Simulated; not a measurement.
Take Bi$_{2}$Te$_{3}$ in the Bi2Te3 type structure (space group R-3m, No. 166; a = 4.387 Å, c = 30.286 Å (hexagonal axes)) as the base. Axes: x lies along a and z along c of the hexagonal cell.

Computed with Kohn–Sham DFT with the PBE-D3(BJ) functional, run with PAW and 420 eV plane waves, no spin-orbit coupling.

Strains are applied to the cell and any free atomic positions relax; under biaxial strain the out-of-plane vector relaxes too.

One change was made to it. Results:

| quantity | base | after |
|---|---|---|
| energy relative to the base (free energy F) | 0 meV/atom | +3.4 meV/atom |
| band gap | 0.26 eV | 0.17 eV |

Problem. Name the change that was made.
A. uniaxial strain ε_zz = +4.71 %
B. tensor shear ε_xy = −0.85 %
C. biaxial strain −1.69 %, plane normal [001], relaxed out of plane
D. biaxial strain +1.62 %, plane normal [001], relaxed out of plane
E. biaxial strain +0.66 %, plane normal [001], relaxed out of plane

Solution. D, biaxial strain +1.62 %, plane normal [001], relaxed out of plane. For comparison, the band gap in the other runs: biaxial strain +0.66 %, plane normal [001], relaxed out of plane gives 0.23 eV; uniaxial strain ε_zz = +4.71 % gives 0.49 eV; biaxial strain −1.69 %, plane normal [001], relaxed out of plane gives 0.37 eV; tensor shear ε_xy = −0.85 % gives 0.24 eV.

Spin-orbit coupling, missing from the scalar runs, can matter with Bi and Te. Whether these cells are dynamically stable was not tested. The zero or small gap of Bi2Te3 can change with the level of theory.
